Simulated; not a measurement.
Start from GaP in the zinc blende structure (space group F-43m, No. 216; a = 5.438 Å). Axes: x, y, z lie along the cube axes.

Calculations: Kohn–Sham DFT with the PBEsol functional, run with PAW and 420 eV plane waves, without spin-orbit coupling.

Strains are applied to the cell and any free atomic positions relax; under biaxial strain the out-of-plane vector relaxes too.

One change was made to it. Results:

```tsv
quantity	base	after
smallest direct gap	1.80 eV	1.56 eV
band gap	1.45 eV	1.21 eV
```

Problem. Which of these changes matches the shifts?
A) isotropic strain −3.19 %
B) uniaxial strain ε_zz = +0.99 %
C) biaxial strain +1.21 %, plane normal [111], relaxed out of plane
D) strain tensor (xx, yy, zz, yz, xz, xy) = (+2.52, −0.54, −1.02, −0.44, +1.29, −0.62) %

Solution. D, strain tensor (xx, yy, zz, yz, xz, xy) = (+2.52, −0.54, −1.02, −0.44, +1.29, −0.62) %. For comparison, the band gap in the other runs: isotropic strain −3.19 % gives 1.26 eV; uniaxial strain ε_zz = +0.99 % gives 1.43 eV; biaxial strain +1.21 %, plane normal [111], relaxed out of plane gives 1.29 eV.

No phonon test of stability was made.
